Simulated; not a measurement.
```yaml
crystal:
  lattice:
    - [3.86904, 0.00000, 0.00000]
    - [0.00000, 5.46735, 0.00000]
    - [0.00000, 0.00000, 38.73827]
  atoms:
    - { symbol: Si, position: [0.00000, 0.00171, 0.99983] }
    - { symbol: Si, position: [0.50000, 0.24973, 0.00024] }
    - { symbol: Si, position: [0.50000, 0.49332, 0.05037] }
    - { symbol: Si, position: [0.00000, 0.74285, 0.04922] }
    - { symbol: Si, position: [0.00000, 0.99436, 0.09932] }
    - { symbol: Si, position: [0.50000, 0.24414, 0.10010] }
    - { symbol: Si, position: [0.50000, 0.49421, 0.14988] }
    - { symbol: Si, position: [0.00000, 0.74410, 0.14939] }
    - { symbol: Si, position: [0.00000, 0.99427, 0.19941] }
    - { symbol: Si, position: [0.50000, 0.24416, 0.19970] }
    - { symbol: Si, position: [0.50000, 0.49428, 0.24957] }
    - { symbol: Si, position: [0.00000, 0.74418, 0.24939] }
    - { symbol: Si, position: [0.00000, 0.99428, 0.29936] }
    - { symbol: Si, position: [0.50000, 0.24419, 0.29945] }
    - { symbol: Si, position: [0.50000, 0.49429, 0.34935] }
    - { symbol: Si, position: [0.00000, 0.74420, 0.34931] }
    - { symbol: Si, position: [0.00000, 0.99428, 0.39926] }
    - { symbol: Si, position: [0.50000, 0.24420, 0.39926] }
    - { symbol: Si, position: [0.50000, 0.49429, 0.44916] }
    - { symbol: Si, position: [0.00000, 0.74420, 0.44920] }
    - { symbol: Si, position: [0.00000, 0.99428, 0.49915] }
    - { symbol: Si, position: [0.50000, 0.24419, 0.49906] }
    - { symbol: Si, position: [0.50000, 0.49428, 0.54894] }
    - { symbol: Si, position: [0.00000, 0.74418, 0.54912] }
    - { symbol: Si, position: [0.00000, 0.99427, 0.59910] }
    - { symbol: Si, position: [0.50000, 0.24416, 0.59881] }
    - { symbol: Si, position: [0.50000, 0.49421, 0.64864] }
    - { symbol: Si, position: [0.00000, 0.74410, 0.64912] }
    - { symbol: Si, position: [0.00000, 0.99436, 0.69919] }
    - { symbol: Si, position: [0.50000, 0.24414, 0.69841] }
    - { symbol: Si, position: [0.50000, 0.49332, 0.74814] }
    - { symbol: Si, position: [0.00000, 0.74285, 0.74929] }
    - { symbol: Si, position: [0.00000, 0.00171, 0.79868] }
    - { symbol: Si, position: [0.50000, 0.24973, 0.79827] }
    - { symbol: Ga, position: [0.50000, 0.52082, 0.84751] }
    - { symbol: P, position: [0.00000, 0.77872, 0.84891] }
    - { symbol: Ga, position: [0.00000, 0.03748, 0.89926] }
    - { symbol: P, position: [0.50000, 0.28839, 0.89926] }
    - { symbol: Ga, position: [0.50000, 0.52082, 0.95100] }
    - { symbol: P, position: [0.00000, 0.77872, 0.94960] }
```

These are PBE (plane waves to 420 eV, PAW) values and carry that method's errors. Scalar-relativistic, without spin–orbit coupling; PBE gaps are too small against experiment. Its k-point mesh 6×5×1, Fermi–Dirac width 0.01 eV.

This cell holds two materials in layers. Name them, and give its gap.

A (110) superlattice of 17 layers of Si and 3 of GaP (Si in the diamond structure, GaP in zinc blende), in-plane lattice that of Si; the cell holds Si34Ga3P3.
- strain of bulk GaP held on this lattice, in plane and along the normal = -0.63 and -0.70 %, then +0.36 % (the two in-plane values would be equal on an exactly cubic Si lattice; the computed one is slightly off cubic)
- PBE gap of the superlattice over the mesh and listed points off it = 0.64 eV (the conduction band minimum may lie between these points, which would make the gap somewhat smaller)
